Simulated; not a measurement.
Amorphous cells of 8 compositions: the gap between the highest filled and lowest empty level at the zone centre, by PBE and by a single point of r2SCAN on the same geometry (PBE, scalar-relativistic without spin-orbit coupling (plane waves to 420 eV, PAW); r2SCAN at 500 eV). The networks come from melt-quench runs on the CHGNet potential at compositions and starting densities chosen by hand, with anions pushed apart in the CHGNet dynamics, and DFT then relaxed them. The cells are small and were quenched far faster than real films, so single cells scatter. Defect or tail levels can set these gaps. Cell D has two hydrogens on top of a charge-balanced oxide. They most likely act as donors and fill the lowest conduction level, so that its value is the spacing to the next conduction level at the zone centre and not a band gap. The rows are the first to finish with both values and no moments.

```json
[
 {"cell": "A (In9Ga9Zn9O38Sn, 5.91 g/cm3)", "PBE gap x (eV)": "0.73", "r2SCAN gap y (eV)": "1.15"},
 {"cell": "B (In9Ga9Zn9O38Si, 5.71 g/cm3)", "PBE gap x (eV)": "0.86", "r2SCAN gap y (eV)": "1.30"},
 {"cell": "C (In9Ga9Zn9O38Ti, 5.79 g/cm3)", "PBE gap x (eV)": "0.94", "r2SCAN gap y (eV)": "1.39"},
 {"cell": "D (In9Ga9Zn9O36H2, 5.69 g/cm3)", "PBE gap x (eV)": "2.70", "r2SCAN gap y (eV)": "2.73"},
 {"cell": "E (Hf18O39Al2, 8.69 g/cm3)", "PBE gap x (eV)": "3.70", "r2SCAN gap y (eV)": "4.13"},
 {"cell": "F (Hf18O35F2, 8.88 g/cm3)", "PBE gap x (eV)": "3.94", "r2SCAN gap y (eV)": "withheld"},
 {"cell": "G (Hf18O39La2, 8.65 g/cm3)", "PBE gap x (eV)": "4.05", "r2SCAN gap y (eV)": "4.51"},
 {"cell": "H (Si24O47Cl2, 2.21 g/cm3)", "PBE gap x (eV)": "5.41", "r2SCAN gap y (eV)": "6.10"}
]
```

Problem. Fit a straight line through the 7 full rows and predict the withheld value for F (Hf18O35F2, 8.88 g/cm3).

Solution. Means: x = 2.627, y = 3.044. Slope = Σ(Δx Δy) / Σ(Δx²) = 21.2 / 20.49 = 1.03; the r.m.s. residual is 0.171. Prediction: 3.044 + 1.03 × (3.94 − 2.627) = 4.40. The run gave 4.39, 0.01 below the line. D lies furthest from the line, as expected if its value is a spacing within the conduction band, which the functional hardly changes.
